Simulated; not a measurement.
Ti on the Si site in TiSi2 (Fddd) (start: the Si site; 48-site cell, 4×5×4 shifted sampling), Ti-rich (Δμ(Si) = -0.13 eV, Δμ(Ti) = -1.42 eV, bounded by TiSi (Pnma); only phases computed here count, gases as isolated molecules at 0 K). All values below come from PBE, PAW (plane waves to 420 eV). In charge state 0 (not spin-polarised) the formation energy is 2.20 eV. The crystal has 4.70 × 10^22 Si sites per cm³.

Task: Estimate the equilibrium concentration at 1100 K in the dilute limit, leaving out vibrational entropy and degeneracy.

Result: kT = 0.0948 eV; c = N exp(−E_f / kT) = 4.70 × 10^22 × exp(−23.2) ≈ 4 × 10^12 cm^-3. An error of 0.2 eV in E_f moves this by a factor of 8.
